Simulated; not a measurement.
Start of a relaxation of (GaP)1/(InP)7 zinc blende (110) superlattice on InP:

```
CELL_PARAMETERS angstrom
      4.21475     0.00000     0.00000
      0.00000     5.95575     0.00000
      0.00000     0.00000    16.58851
ATOMIC_POSITIONS crystal
  Ga 0.00000 0.00000 0.00000
  P  0.50000 0.25000 0.00000
  In 0.50000 0.50000 0.11889
  P  0.00000 0.75000 0.11889
  In 0.00000 0.00000 0.24592
  P  0.50000 0.25000 0.24592
  In 0.50000 0.50000 0.37296
  P  0.00000 0.75000 0.37296
  In 0.00000 0.00000 0.50000
  P  0.50000 0.25000 0.50000
  In 0.50000 0.50000 0.62704
  P  0.00000 0.75000 0.62704
  In 0.00000 0.00000 0.75408
  P  0.50000 0.25000 0.75408
  In 0.50000 0.50000 0.88111
  P  0.00000 0.75000 0.88111
```

These are PBE (plane waves to 420 eV, PAW) values and carry that method's errors. No spin–orbit coupling. Its k-point mesh 6×4×2, Fermi–Dirac width 0.01 eV.

Held fixed: cell quantities a, b, angles; free forces relaxed under 0.02 eV/Å.

What does it relax into, and how much energy is released?

The energy falls by 0.205 eV, and the end has space group Pmm2, which the start had and the run cannot lower.

```
CELL_PARAMETERS angstrom
      4.21475     0.00000     0.00000
      0.00000     5.95575     0.00000
      0.00000     0.00000    16.60757
ATOMIC_POSITIONS crystal
  Ga 0.00000 0.99425 0.00000
  P  0.50000 0.21656 0.00000
  In 0.50000 0.49882 0.11896
  P  0.00000 0.75476 0.11664
  In 0.00000 0.00225 0.24516
  P  0.50000 0.25358 0.24692
  In 0.50000 0.50337 0.37345
  P  0.00000 0.75360 0.37274
  In 0.00000 0.00327 0.50000
  P  0.50000 0.25314 0.50000
  In 0.50000 0.50337 0.62655
  P  0.00000 0.75360 0.62726
  In 0.00000 0.00225 0.75484
  P  0.50000 0.25358 0.75308
  In 0.50000 0.49882 0.88104
  P  0.00000 0.75476 0.88336
```
